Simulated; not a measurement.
Band offset of SrTiO3/CaTiO3 (001) on SrTiO3 by the potential line-up, from a (001) superlattice of 4 unit cells of SrTiO3 and 4 of CaTiO3 (both in the cubic perovskite type), in-plane lattice that of SrTiO3; the cell holds Sr4O24Ti8Ca4 (CaTiO3 held in this type, which need not be the stable form; untilted and non-polar, as the cell's symmetry holds it, where a distortion can lie lower). Offsets are the edge of CaTiO3 less that of SrTiO3.

Levels used, each named beside its values: PBE (plane waves to 420 eV, PAW); HSE06 (plane waves to 420 eV, PAW). Geometries and values that name no level are of the first. No spin–orbit coupling; the runs are not spin-polarised; PBE gaps are too small against experiment. Its k-point mesh 6×6×1, Fermi–Dirac width 0.01 eV. HSE06 ran on meshes of its own (5×5×5); its edges and gaps are taken over the mesh and over extra points off it, mostly where PBE has its edges.

```
quantity (eV)                                        SrTiO3  CaTiO3
---------------------------------------------------  ------  ------
valence edge over the bulk's mean potential (HSE06)   4.827   3.512
conduction edge over the same (HSE06)                 8.103   6.791
```

In the superlattice the mean electrostatic potential energy in CaTiO3 lies +1.455 eV against that in SrTiO3 (PBE).

**Question.** Work out the offsets and the type of alignment.

**Answer.** Valence: 3.512 − (4.827) + (+1.455) = +0.14 eV. Conduction: 6.791 − (8.103) + (+1.455) = +0.14 eV. The junction is type II (staggered).
